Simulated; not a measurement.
# Response to strain in ZnSiP2

Base system: ZnSiP2 in the chalcopyrite structure (space group I-42d, No. 122; a = 5.353 Å, c = 10.446 Å). Axes: x, y, z lie along a, b, c of the conventional cell.

Strains are applied to the cell and any free atomic positions relax; under biaxial strain the out-of-plane vector relaxes too.

Levels (PAW, earlier PAW set): PBEsol (420 eV, no spin-orbit coupling); r2SCAN (500 eV, scalar-relativistic without spin-orbit coupling); HSE06 (420 eV, without spin-orbit coupling); PBEsol+SOC (420 eV, with spin-orbit coupling).

Band gaps by level, all at the geometries relaxed with PBEsol:

```tsv
case	PBEsol	r2SCAN	HSE06	PBEsol+SOC
base	1.16 eV	1.52 eV	1.95 eV	1.16 eV
biaxial strain +1.13 %, plane normal [001], relaxed out of plane	1.03 eV	1.39 eV	1.82 eV	1.03 eV
biaxial strain +3.25 %, plane normal [001], relaxed out of plane	0.83 eV	1.17 eV	1.60 eV	0.83 eV
tensor shear ε_xz = −0.95 %	1.12 eV	1.48 eV	1.90 eV	1.11 eV
```

Single points use the geometry relaxed with PBEsol. The spin-orbit shifts are approximate. Whether these cells are dynamically stable was not tested.
